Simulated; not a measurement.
Cost and result by functional for the adsorption energy of Cl on the 1x1 (0001) surface of Ti3Al (cut with top plane Al + 3 Ti), one in a 1x1 cell, started at the site 'hollow Al-Ti-Ti over Ti at depth 2.3 Å', in the program (plane waves, PAW). Single points on the PBE structure, on one kind of machine; costs are rough ratios of the slab run's core time (references not counted) to the cheapest single point. r2SCAN's cost holds its higher cutoff (500 against 420 eV). Differences are taken against r2SCAN for comparison alone: no measured value is at hand, so the table doesn't rank accuracy.

Host crystal: Ti3Al, a metal or without a clear band gap (PBE).

Set-up: 17 atoms, 7.1 Å thick at the start under the adsorbate (thin: gaps and levels are the slab's own); mesh 6x6x1; 0.1 eV smearing; dipole correction on; 8 atoms held, the rest relaxed; start symmetry kept, larger cells not searched; no spin, no spin-orbit, no U, no dispersion correction. At the end it is bonded to 3 Ti. In PBE it is, or lies within 0.03 eV of, the lowest of the starts that converged. These notes are the PBE run's. Adsorption energies are against ½ Cl2(g). A negative adsorption energy means that the adsorbate is more stable on the surface than in its reference.

```csv
functional,relative cost,adsorption energy (eV),less r2SCAN (eV)
RPBE,1,-3.34,0.66
r2SCAN,2,-4.00,0.00
PBE (the relaxed run's value),–,-3.57,0.43
```

The values span 0.66 eV, while the single points' costs differ by a factor of roughly 2. Differences are of unrounded values.

The program is an electronic-structure code.
